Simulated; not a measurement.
For HfSi (model structure, started from the NbAs type, I4₁md, No. 109, 4 atoms in the cell), PBEsol (plane waves, PAW) gives:

| Quantity | Value |
|---|---|
| equilibrium lattice constant a | 3.349 Å |
| c axis length | 13.641 Å |

**Question.** What does r²SCAN+rVV10 (PAW) give for the same quantities?

**Answer.** 
- lattice constant a: 3.401 Å (grows by 1.6 %)
- lattice parameter c: 13.481 Å (decreases by 1.2 %)

Changes are worked out from the printed values.

Unless a cell is named, each level is at its own relaxed cell (PBEsol 19.12, r²SCAN+rVV10 19.49 Å³/atom).

Levels without +SOC leave out spin–orbit coupling, which shifts energies and cells of such heavy elements.

The program's density-functional and Hartree–Fock values are scalar-relativistic unless marked +SOC, with PAW data made under PBE.

A model structure was made by putting elements into a prototype or built by hand; it is no filed structure, need not be a known phase, and can be a saddle point held by its symmetry.
